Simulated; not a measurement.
# S on the Se site in monolayer 1H WSe2

Computed with PBE, PAW (plane waves to 420 eV). Details: 48-site cell; 3×3×1 Γ-centred k-points; start: the Se site; no spin–orbit coupling; not converged in cell size.

Neighbours after relaxation, in Å: of the S atom: W 2.42, W 2.42, W 2.42.

Formation energies E_f are those of the neutral cell. Chemical conditions: Se-rich (Δμ(Se) = 0.00 eV, Δμ(S) = -0.42 eV, bounded by bulk 2H WS2; only phases computed here count, gases as isolated molecules at 0 K); W-rich (Δμ(Se) = -0.84 eV, Δμ(S) = -1.26 eV, bounded by bulk 2H WS2; only phases computed here count, gases as isolated molecules at 0 K). Reference phases: S: S8 molecule in a box, Se: trigonal Se.

| charge | moment (μB) | point group | largest move off a lattice site (Å) | E_f, Se-rich (eV) | E_f, W-rich (eV) |
|---|---|---|---|---|---|
| 0 | not spin-polarised | C3v | 0.19 | 0.01 | 0.01 |

Point groups are those of the whole cell at tolerances of 0.03 and 0.1 Å ("near" where only the looser one holds); none is given for unsettled states.

All states together cost around 50 core-minutes (rough).
